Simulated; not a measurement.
Junctions of GaP and GaAs (0001), wurtzite type (GaP and GaAs held in this type, which need not be the stable form), 6/6 superlattices on the lattice of GaP with an added in-plane strain; offsets are GaAs less GaP, HSE06 edges on the PBE line-up. Strains without a usable line-up are left out.

Values marked by level come from PBE (plane waves to 420 eV, PAW); HSE06 (plane waves to 420 eV, PAW). Geometries and values that name no level are of the first. No spin–orbit coupling; PBE gaps are too small against experiment. HSE06 ran on meshes of its own (6×6×3); its edges and gaps are taken over the mesh and over extra points off it, mostly where PBE has its edges.

```json
[
 {"lattice": "GaP", "added strain (%)": "-2", "conduction offset (eV)": "-0.30"},
 {"lattice": "GaP", "added strain (%)": "-1", "conduction offset (eV)": "withheld"},
 {"lattice": "GaP", "added strain (%)": "0", "conduction offset (eV)": "-0.25"},
 {"lattice": "GaP", "added strain (%)": "1", "conduction offset (eV)": "-0.09"},
 {"lattice": "GaP", "added strain (%)": "3", "conduction offset (eV)": "0.13"}
]
```

### Question
Fit y = a + b x to the rows shown by least squares, with x the second column and y the third, and predict the withheld row.

### Answer
The fit gives a = -0.172 and b = 0.0888, with a root-mean-square miss of 0.050 on the rows shown. At x = -1 it predicts -0.26; the run gives -0.33, a miss of +0.07.
